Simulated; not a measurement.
Starting geometry of a relaxation of a model of amorphous Ti24Si24O3, as a machine-learned potential (CHGNet) left it. It is a model cell: composition and starting density were chosen by hand, and all elements were melted together. Formal charges leave 186 electrons over.

```
Ti8OSi8
1.0
    9.14819     0.00000     0.00000
    0.00000     9.14819     0.00000
    0.00000     0.00000     9.14819
Ti Si O
24 24 3
Direct
  0.06372   0.55868   0.14027
  0.56008   0.83198   0.74500
  0.47799   0.58945   0.53002
  0.26300   0.04950   0.76495
  0.76098   0.14552   0.62449
  0.64948   0.87726   0.44731
  0.36360   0.71719   0.23638
  0.29185   0.85167   0.54058
  0.60075   0.28899   0.07864
  0.27895   0.33352   0.94478
  0.64279   0.60536   0.25472
  0.95494   0.77058   0.89347
  0.87547   0.84494   0.18059
  0.41612   0.98187   0.04074
  0.29344   0.25563   0.49736
  0.53573   0.41386   0.76535
  0.98288   0.31383   0.44086
  0.91421   0.19220   0.10769
  0.81627   0.51836   0.68983
  0.15273   0.03429   0.28826
  0.89762   0.62033   0.42900
  0.73540   0.00021   0.92843
  0.28713   0.68296   0.87629
  0.78110   0.53092   0.99073
  0.48933   0.07449   0.57869
  0.37609   0.20298   0.20603
  0.87306   0.06204   0.37109
  0.07564   0.05848   0.55535
  0.26907   0.47691   0.68250
  0.47620   0.53472   0.03006
  0.69409   0.39477   0.47014
  0.97531   0.06190   0.81921
  0.15390   0.09009   0.01448
  0.82654   0.41327   0.23639
  0.78106   0.28159   0.86345
  0.61159   0.76907   0.02644
  0.42445   0.98141   0.33123
  0.14824   0.31072   0.21674
  0.52226   0.14667   0.83602
  0.20260   0.52270   0.40171
  0.15706   0.82892   0.07940
  0.05132   0.50266   0.86537
  0.44886   0.42618   0.30856
  0.06596   0.68306   0.65128
  0.66604   0.04256   0.20052
  0.83682   0.84825   0.65784
  0.10770   0.76665   0.33945
  0.07918   0.28684   0.70597
  0.60090   0.60800   0.70495
  0.76949   0.75339   0.33640
  0.34096   0.84360   0.76405
```

The numbers are results of PBE, scalar-relativistic without spin-orbit coupling (plane waves to 420 eV, PAW), not measurements. Sampling: one k-point at (1/4, 1/4, 1/4); Fermi-Dirac width 0.1 eV; no spin polarisation. One k-point is coarse where levels lie close to the Fermi energy, as here: forces can move by some tenths of an eV/Å on a denser mesh. The cell may change its volume and shape.

Cut-offs for bonds: Ti-Ti 3.12 Å, Ti-Si 2.78 Å, Ti-O 2.49 Å, Si-Si 2.60 Å, Si-O 2.12 Å, O-O 1.58 Å. Two cations that share two anions don't count as bonded, nor two that share one unless they lie closer than Ti-Ti 3.04 Å, Ti-Si 2.71 Å, Si-Si 2.38 Å.

Q: What does the relaxation do?

A: The energy falls by 45 meV/atom in 32 steps, and the largest force component goes from 1.05 to 0.014 eV/Å. The calculation finished and met its thresholds. The volume changes by +0.3 %, to 768.1 Å³ (the energy change holds a step of up to some meV/atom where a fresh plane-wave basis is taken at the new cell). Stress components of up to 0.0 GPa stay. Mean coordination at one set of cut-offs (metal atoms count anions alone where O, N, F or Cl are present): Ti 0.50 to 0.58, Si 6.71 to 5.92, O 4.00 to 4.67.

Q: Which 12 atoms move most, and how (Å, apart from the cell's own change and a common shift)?

A: 
| atom | dx | dy | dz |
|---|---|---|---|
| Si32 | 0.23 | -0.58 | -0.82 |
| Si33 | -0.73 | -0.48 | -0.30 |
| Si44 | 0.17 | -0.69 | 0.00 |
| Si42 | -0.42 | -0.28 | 0.42 |
| Ti10 | -0.44 | -0.31 | 0.22 |
| Ti24 | -0.34 | 0.40 | -0.25 |
| Si48 | -0.49 | -0.10 | 0.26 |
| Si29 | -0.04 | -0.53 | 0.09 |
| Ti4 | 0.12 | 0.46 | -0.17 |
| Ti14 | -0.35 | -0.06 | -0.35 |
| Si28 | 0.25 | 0.12 | -0.38 |
| O49 | 0.20 | -0.11 | 0.39 |
